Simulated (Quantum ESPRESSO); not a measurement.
## Quantum ESPRESSO run on Cd (P6_3/mmc, 4 atoms in the cell): self-consistent single point

Computed with LDA (PZ), GBRV 1.5 ultrasoft (LDA) pseudopotentials (plane waves; Quantum ESPRESSO).

Input as run:

```fortran
&control
    calculation = 'scf'
    prefix = 'scf'
    outdir = './tmp/'
    pseudo_dir = './'
    verbosity = 'high'
    tprnfor = .true.
    tstress = .true.
/
&system
    ibrav = 4
    celldm(1) = 5.9378953670
    celldm(3) = 3.217506686570
    nat = 4
    ntyp = 1
    ecutwfc = 40
    ecutrho = 200
    occupations = 'smearing'
    smearing = 'cold'
    degauss = 0.0036749
/
&electrons
    conv_thr = 1.0e-11
    mixing_beta = 0.5
/
ATOMIC_SPECIES
Cd   112.4140  cd_lda_v1.uspp.F.UPF
ATOMIC_POSITIONS bohr
Cd    0.0000000000    0.0000000000    0.0000000000
Cd    0.0000000000    0.0000000000    9.5526090237
Cd    0.0000000000    3.4282454885    4.7763045118
Cd    2.9689476835    1.7141227443   14.3289135355
K_POINTS automatic
8 8 3  0 0 0
```

Log, with long lists cut:

```
     G-vector sticks info
     --------------------
     sticks:   dense  smooth     PW     G-vecs:    dense   smooth      PW
     Sum         499     379    121                27921    19835    3403

     bravais-lattice index     =            4
     lattice parameter (alat)  =       5.9379  a.u.
     unit-cell volume          =     583.3749 (a.u.)^3
     number of atoms/cell      =            4
     number of atomic types    =            1
     number of electrons       =        48.00
     number of Kohn-Sham states=           29
     kinetic-energy cutoff     =      40.0000  Ry
     charge density cutoff     =     200.0000  Ry
     scf convergence threshold =      1.0E-11
     mixing beta               =       0.5000
     number of iterations used =            8  plain     mixing
     Exchange-correlation= SLA  PZ   NOGX NOGC
                           (   1   1   0   0   0   0   0)

     crystal axes: (cart. coord. in units of alat)
               a(1) = (   1.000000   0.000000   0.000000 )
               a(2) = (  -0.500000   0.866025   0.000000 )
               a(3) = (   0.000000   0.000000   3.217507 )

     reciprocal axes: (cart. coord. in units 2 pi/alat)
               b(1) = (  1.000000  0.577350 -0.000000 )
               b(2) = (  0.000000  1.154701  0.000000 )
               b(3) = (  0.000000 -0.000000  0.310800 )

     ./cd_lda_v1.uspp.F.UPF
     Pseudo is Ultrasoft + core correction, Zval = 12.0
     Using radial grid of  889 points,  6 beta functions with:
     Q(r) pseudized with  6 coefficients,  rinner =    1.000   1.000   1.000
                                                       1.000   1.000

     atomic species   valence    mass     pseudopotential
     Cd               12.00   112.41400     Cd( 1.00)

     24 Sym. Ops., with inversion, found (12 have fractional translation)

     point group D_6h(6/mmm)
     there are 12 classes
   Cartesian axes

     site n.     atom                  positions (alat units)
         1        Cd     tau(   1) = (   0.0000000   0.0000000   0.0000000  )
         2        Cd     tau(   2) = (   0.0000000   0.0000000   1.6087533  )
         3        Cd     tau(   3) = (   0.0000000   0.5773503   0.8043767  )
         4        Cd     tau(   4) = (   0.5000000   0.2886751   2.4131300  )

   Crystallographic axes

     site n.     atom                  positions (cryst. coord.)
         1        Cd     tau(   1) = (  0.0000000  0.0000000  0.0000000  )
         2        Cd     tau(   2) = (  0.0000000  0.0000000  0.5000000  )
         3        Cd     tau(   3) = (  0.3333333  0.6666667  0.2500000  )
         4        Cd     tau(   4) = (  0.6666667  0.3333333  0.7500000  )

     number of k points=    20  Marzari-Vanderbilt smearing, width (Ry)=  0.0037
                       cart. coord. in units 2pi/alat
        k(    1) = (   0.0000000   0.0000000   0.0000000), wk =   0.0104167
        k(    2) = (   0.0000000   0.0000000   0.1035999), wk =   0.0208333
        k(    3) = (   0.0000000   0.1443376   0.0000000), wk =   0.0625000
   [... 17 lines left out ...]

     Dense  grid:    27921 G-vectors     FFT dimensions: (  27,  27,  90)

     Smooth grid:    19835 G-vectors     FFT dimensions: (  24,  24,  80)

     Initial potential from superposition of free atoms

     starting charge      45.9999, renormalised to      48.0000

     negative rho (up, down):  8.556E-02 0.000E+00

     Self-consistent Calculation

     iteration #  1     ecut=    40.00 Ry     beta= 0.50
     Davidson diagonalization with overlap

---- Real-time Memory Report at c_bands before calling an iterative solver
           131 MiB given to the printing process from OS
            48 MiB allocation reported by mallinfo(arena+hblkhd)
------------------
     ethr =  1.00E-02,  avg # of iterations =  2.1

     negative rho (up, down):  8.103E-02 0.000E+00

     total energy              =    -457.88030132 Ry
     estimated scf accuracy    <       0.65237258 Ry

     iteration #  2     ecut=    40.00 Ry     beta= 0.50
     Davidson diagonalization with overlap

---- Real-time Memory Report at c_bands before calling an iterative solver
           162 MiB given to the printing process from OS
            57 MiB allocation reported by mallinfo(arena+hblkhd)
------------------
     ethr =  1.36E-03,  avg # of iterations =  2.0

     negative rho (up, down):  8.243E-02 0.000E+00

     total energy              =    -458.06921922 Ry
     estimated scf accuracy    <       0.01728297 Ry

     iteration #  3     ecut=    40.00 Ry     beta= 0.50
     Davidson diagonalization with overlap

---- Real-time Memory Report at c_bands before calling an iterative solver
           164 MiB given to the printing process from OS
            58 MiB allocation reported by mallinfo(arena+hblkhd)
------------------
     ethr =  3.60E-05,  avg # of iterations =  3.0

     negative rho (up, down):  8.366E-02 0.000E+00

     total energy              =    -458.07026811 Ry
     estimated scf accuracy    <       0.00212040 Ry

   [... 6 blocks of this kind left out ...]

     iteration # 10     ecut=    40.00 Ry     beta= 0.50
     Davidson diagonalization with overlap

---- Real-time Memory Report at c_bands before calling an iterative solver
           169 MiB given to the printing process from OS
            62 MiB allocation reported by mallinfo(arena+hblkhd)
------------------
     ethr =  5.27E-13,  avg # of iterations =  5.9

     negative rho (up, down):  8.403E-02 0.000E+00

     total energy              =    -458.07115626 Ry
     estimated scf accuracy    <          3.5E-10 Ry

     iteration # 11     ecut=    40.00 Ry     beta= 0.50
     Davidson diagonalization with overlap

---- Real-time Memory Report at c_bands before calling an iterative solver
           170 MiB given to the printing process from OS
            62 MiB allocation reported by mallinfo(arena+hblkhd)
------------------
     ethr =  5.27E-13,  avg # of iterations =  2.0

     negative rho (up, down):  8.403E-02 0.000E+00

     End of self-consistent calculation

          k = 0.0000 0.0000 0.0000 (  2433 PWs)   bands (ev):

     1.6364   1.9151   1.9187   2.1540   2.1540   2.1594   2.1594   2.1858
     2.2692   2.2692   2.2867   2.2867   2.2983   2.5365   2.5365   2.7010
     2.7010   2.8055   2.8055   3.0068   3.0068   4.1050   4.1126   8.9150
    10.0535  17.7832  17.7852  23.3428  23.3428

     occupation numbers
     1.0000   1.0000   1.0000   1.0000   1.0000   1.0000   1.0000   1.0000
     1.0000   1.0000   1.0000   1.0000   1.0000   1.0000   1.0000   1.0000
     1.0000   1.0000   1.0000   1.0000   1.0000   1.0000   1.0000   1.0000
     1.0000   0.0000   0.0000   0.0000   0.0000

          k = 0.0000 0.0000 0.1036 (  2462 PWs)   bands (ev):

     1.6734   1.7752   2.0610   2.1645   2.1807   2.1807   2.1818   2.1818
     2.2352   2.2352   2.2488   2.2488   2.4846   2.5769   2.5769   2.6502
     2.6502   2.8760   2.8760   2.9689   2.9689   3.0941   5.5110   7.2679
    12.0310  14.7714  20.9718  23.4970  23.4971

     occupation numbers
     1.0000   1.0000   1.0000   1.0000   1.0000   1.0000   1.0000   1.0000
     1.0000   1.0000   1.0000   1.0000   1.0000   1.0000   1.0000   1.0000
     1.0000   1.0000   1.0000   1.0000   1.0000   1.0000   1.0000   1.0000
     0.0000   0.0000   0.0000   0.0000   0.0000

   [... 18 blocks of this kind left out ...]

     the Fermi energy is    11.2709 ev

!    total energy              =    -458.07115626 Ry
     estimated scf accuracy    <          1.3E-13 Ry
     smearing contrib. (-TS)   =      -0.00013749 Ry
     internal energy E=F+TS    =    -458.07101877 Ry

     The total energy is F=E-TS. E is the sum of the following terms:
     one-electron contribution =     -69.37668447 Ry
     hartree contribution      =      83.15731103 Ry
     xc contribution           =    -155.81104887 Ry
     ewald contribution        =    -316.04059646 Ry

     convergence has been achieved in  11 iterations

     negative rho (up, down):  8.403E-02 0.000E+00

     Forces acting on atoms (cartesian axes, Ry/au):

     atom    1 type  1   force =     0.00000000    0.00000000    0.00000000
   [... zero for the other atoms too ...]

     Total force =     0.000000     Total SCF correction =     0.000000

     negative rho (up, down):  8.403E-02 0.000E+00
          total   stress  (Ry/bohr**3)                   (kbar)     P=      -52.79
  -0.00035740  -0.00000000  -0.00000000          -52.58       -0.00       -0.00
  -0.00000000  -0.00035740  -0.00000000           -0.00      -52.58       -0.00
  -0.00000000  -0.00000000  -0.00036181           -0.00       -0.00      -53.22

   JOB DONE.
```

The run converged in 11 iterations.

The starting cell was generated: these elements placed on a structure prototype, without a prior relaxation; it need not be a known phase or ordering of this composition. With a pressure of about -5 GPa the cell is away from its equilibrium volume at this level.

Cost on one core of a shared machine: roughly 50 s.
